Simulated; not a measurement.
Start of a relaxation of tetragonal ZrO2 with two Lu and one O vacancy, 48 sites, prepared with a machine-learned potential:

```
CELL_PARAMETERS angstrom
      7.24210     7.24210     0.00000
     -7.24210     7.24210     0.00000
      0.00000     0.00000     5.28288
ATOMIC_POSITIONS crystal
  Lu 0.24254 0.49254 0.51916
  Lu 0.50746 0.75746 0.51916
  Zr 0.24542 0.00375 0.50101
  Zr 0.50458 0.24625 0.50101
  Zr 0.75375 0.49542 0.50101
  Zr 0.99625 0.75458 0.50101
  Zr 0.74958 0.99958 0.49588
  Zr 0.00042 0.25042 0.49588
  Zr 0.00785 0.50507 0.00672
  Zr 0.24084 0.75916 0.97263
  Zr 0.99727 0.00273 0.00346
  Zr 0.25507 0.25785 0.00672
  Zr 0.50916 0.49084 0.97263
  Zr 0.74215 0.74493 0.00672
  Zr 0.49493 0.99215 0.00672
  Zr 0.75273 0.24728 0.00346
  O  0.11977 0.36977 0.28924
  O  0.12529 0.87471 0.28613
  O  0.37500 0.12500 0.30037
  O  0.62471 0.37529 0.28613
  O  0.87500 0.62500 0.30037
  O  0.63024 0.88023 0.28924
  O  0.87500 0.12500 0.29380
  O  0.12844 0.37844 0.79562
  O  0.37500 0.62500 0.80243
  O  0.11723 0.88277 0.78006
  O  0.37500 0.12500 0.80940
  O  0.63277 0.36723 0.78006
  O  0.87500 0.62500 0.80940
  O  0.62156 0.87156 0.79562
  O  0.87500 0.12500 0.79536
  O  0.14786 0.62091 0.20929
  O  0.37909 0.85214 0.20929
  O  0.12770 0.12321 0.19497
  O  0.37091 0.39786 0.20929
  O  0.60214 0.62909 0.20929
  O  0.87679 0.87230 0.19497
  O  0.62230 0.12679 0.19497
  O  0.87322 0.37770 0.19497
  O  0.11794 0.63289 0.71441
  O  0.36711 0.88206 0.71441
  O  0.12612 0.13023 0.69792
  O  0.38289 0.36794 0.71441
  O  0.63206 0.61711 0.71441
  O  0.86977 0.87388 0.69792
  O  0.62388 0.11977 0.69792
  O  0.88023 0.37612 0.69792
```

The numbers are results of PBE (plane waves to 420 eV, PAW), not measurements. Scalar-relativistic, without spin–orbit coupling. Its k-point mesh 2×2×4, Fermi–Dirac width 0.01 eV.

Held fixed: nothing of the cell; free forces relaxed under 0.03 eV/Å.

What does it relax into, and how much energy is released?

The energy falls by 0.229 eV, and the end has space group Cmm2, which the start had and the run cannot lower.

```
CELL_PARAMETERS angstrom
      7.36681     7.16698     0.00000
     -7.36681     7.16698     0.00000
      0.00000     0.00000     5.28615
ATOMIC_POSITIONS crystal
  Lu 0.24344 0.49344 0.51524
  Lu 0.50656 0.75656 0.51524
  Zr 0.24278 0.00608 0.50633
  Zr 0.50722 0.24392 0.50633
  Zr 0.75608 0.49278 0.50633
  Zr 0.99392 0.75722 0.50633
  Zr 0.74881 0.99881 0.49966
  Zr 0.00119 0.25119 0.49966
  Zr 0.00746 0.50418 0.00278
  Zr 0.24130 0.75870 0.96398
  Zr 0.99664 0.00336 0.00709
  Zr 0.25418 0.25746 0.00278
  Zr 0.50870 0.49130 0.96398
  Zr 0.74254 0.74582 0.00278
  Zr 0.49582 0.99254 0.00278
  Zr 0.75336 0.24664 0.00709
  O  0.11749 0.36749 0.28873
  O  0.12618 0.87382 0.29741
  O  0.37500 0.12500 0.31265
  O  0.62382 0.37618 0.29741
  O  0.87500 0.62500 0.31265
  O  0.63251 0.88251 0.28873
  O  0.87500 0.12500 0.30458
  O  0.13016 0.38016 0.80212
  O  0.37500 0.62500 0.79317
  O  0.11552 0.88448 0.79329
  O  0.37500 0.12500 0.82299
  O  0.63448 0.36552 0.79329
  O  0.87500 0.62500 0.82299
  O  0.61984 0.86984 0.80212
  O  0.87500 0.12500 0.80915
  O  0.15049 0.61917 0.19307
  O  0.38083 0.84951 0.19307
  O  0.12820 0.12218 0.19495
  O  0.36917 0.40049 0.19307
  O  0.59951 0.63083 0.19307
  O  0.87782 0.87180 0.19495
  O  0.62180 0.12782 0.19495
  O  0.87218 0.37820 0.19495
  O  0.11660 0.63573 0.70145
  O  0.36427 0.88340 0.70145
  O  0.12671 0.13322 0.69629
  O  0.38573 0.36660 0.70145
  O  0.63340 0.61427 0.70145
  O  0.86678 0.87329 0.69629
  O  0.62329 0.11678 0.69629
  O  0.88322 0.37671 0.69629
```
